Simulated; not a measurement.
Structure of amorphous In₉Ga₉Zn₉O₃₆H₂ (periodic cell):

```
CELL_PARAMETERS angstrom
      9.30303     0.00000     0.00000
      0.00000     9.30303     0.00000
      0.00000     0.00000     9.30303
ATOMIC_POSITIONS crystal
  In 0.64619 0.83372 0.13922
  In 0.85338 0.09988 0.68638
  In 0.99370 0.06874 0.02963
  In 0.18152 0.37430 0.14562
  In 0.85138 0.53783 0.66464
  In 0.51583 0.55915 0.93508
  In 0.90690 0.80175 0.86160
  In 0.52493 0.93618 0.81157
  In 0.49864 0.48074 0.26594
  Ga 0.31708 0.23909 0.42920
  Ga 0.06244 0.34696 0.54850
  Ga 0.18954 0.02511 0.65915
  Ga 0.50537 0.61058 0.58567
  Ga 0.20420 0.66075 0.73155
  Ga 0.94364 0.83746 0.47821
  Ga 0.66537 0.30408 0.47313
  Ga 0.87924 0.31179 0.24898
  Ga 0.39502 0.04361 0.16355
  Zn 0.64474 0.93787 0.46015
  Zn 0.19019 0.60316 0.41659
  Zn 0.82278 0.47847 0.01800
  Zn 0.63778 0.22307 0.02956
  Zn 0.34725 0.27294 0.80484
  Zn 0.12230 0.99993 0.31656
  Zn 0.37347 0.85056 0.46215
  Zn 0.92700 0.69815 0.21337
  Zn 0.26165 0.75239 0.04929
  O  0.11150 0.68243 0.90648
  O  0.34855 0.06337 0.78300
  O  0.21730 0.95120 0.12057
  O  0.08174 0.76890 0.34421
  O  0.03604 0.01513 0.81475
  O  0.00274 0.02543 0.52244
  O  0.03893 0.17976 0.22114
  O  0.46853 0.35561 0.46686
  O  0.33129 0.54743 0.11458
  O  0.65185 0.59560 0.13673
  O  0.78392 0.81987 0.35358
  O  0.28255 0.04216 0.44844
  O  0.96637 0.49132 0.17625
  O  0.35742 0.23410 0.21571
  O  0.17861 0.39269 0.37901
  O  0.67480 0.30802 0.26510
  O  0.52025 0.33978 0.90369
  O  0.66916 0.50164 0.55108
  O  0.15972 0.34545 0.91719
  O  0.76543 0.60052 0.86496
  O  0.46752 0.77656 0.96810
  O  0.21999 0.82270 0.62027
  O  0.66898 0.12287 0.55811
  O  0.21186 0.24105 0.62438
  O  0.40009 0.63872 0.41408
  O  0.87894 0.86138 0.08019
  O  0.84300 0.26075 0.03270
  O  0.74512 0.97032 0.83216
  O  0.08312 0.54298 0.60943
  O  0.54142 0.81342 0.61031
  O  0.88423 0.33234 0.45516
  O  0.88141 0.75852 0.64350
  O  0.55295 0.03697 0.03999
  O  0.92882 0.31749 0.73182
  O  0.38152 0.56075 0.73770
  O  0.49959 0.92206 0.29461
  H  0.14873 0.44876 0.89696
  H  0.99729 0.31597 0.81481
```

Level of theory: PBE, scalar-relativistic without spin-orbit coupling (plane waves to 420 eV, PAW). Neutral PBE cell, relaxed on the zone centre alone; sampling for pressure and energy: a 2×2×2 Γ-centred mesh; Fermi-Dirac width 0.02 eV; no spin polarisation. The usual formal charges leave 2 electrons over, so the level spacing at the Fermi energy parts defect or band states and needn't be the band gap.

It comes from a melt-quench run on a machine-learned potential (CHGNet), relaxed afterwards by DFT. O atoms were pushed apart under 1.9 Å during the dynamics, to hinder bonds among them. The hot cell was widened where its pressure passed 15 GPa and then brought back towards the set density. It is the lowest in DFT energy of 2 quenches. It is a model cell: composition and starting density were chosen by hand, and all elements were melted together. No dispersion term was used. Its density started from a set value of 5.83 and ended at 5.83 g/cm³. The simulated quench (nominally 530 K/ps over its main leg) is rapid and tends to freeze in more defects than a deposited or slowly cooled glass has. A cell of this size samples the disorder only roughly. The volume was held where the preparation left it.

**Question.** Give the pressure, the energy against reference phases and the spacing of the highest filled and lowest empty levels.

**Answer.** 
The pressure on a 2×2×2 Γ-centred mesh is 4.28 GPa and the largest force and stress component on that mesh (the relaxation ran on the zone centre alone) is 0.19 eV/Å and 6.0 GPa. The energy relative to spinel ZnGa2O4 + bixbyite In2O3 + wurtzite ZnO + H2 gas (lowest mix at this level among the phases computed, not always the ambient ones) is 0.175 eV/atom and the level spacing at the Fermi energy on a 2×2×2 Γ-centred mesh (PBE) is within the smearing (under twice its width).

**Question.** At PBE and the zone centre, how localised are the states just below and above the Fermi level (participation number: the atoms over which a state spreads)?

**Answer.** The highest filled state is spread over 57.1 atoms' worth, largest on In3, with weights by element (charge in smoothed Voronoi cells) O 0.50, In 0.21, Zn 0.16. The lowest empty state is spread over 17.1 atoms' worth, largest on In3, with weights by element (charge in smoothed Voronoi cells) O 0.58, In 0.29, Ga 0.06.

The spare electrons fill defect levels or the bottom of the conduction band, and the levels at the Fermi energy are partly filled.

Bonds are counted up to In-In 3.12 Å, In-Ga 2.90 Å, In-Zn 2.90 Å, In-O 2.86 Å, In-H 2.08 Å, Ga-Ga 2.68 Å, Ga-Zn 2.68 Å, Ga-O 2.32 Å, Ga-H 1.84 Å, Zn-Zn 2.68 Å, Zn-O 2.50 Å, Zn-H 1.84 Å, O-O 1.58 Å, O-H 1.16 Å, H-H 0.90 Å. Two cations that share two anions don't count as bonded, nor two that share one unless they lie closer than In-In 3.04 Å, In-Ga 2.82 Å, In-Zn 2.82 Å, Ga-Ga 2.61 Å, Ga-Zn 2.61 Å, Zn-Zn 2.61 Å.
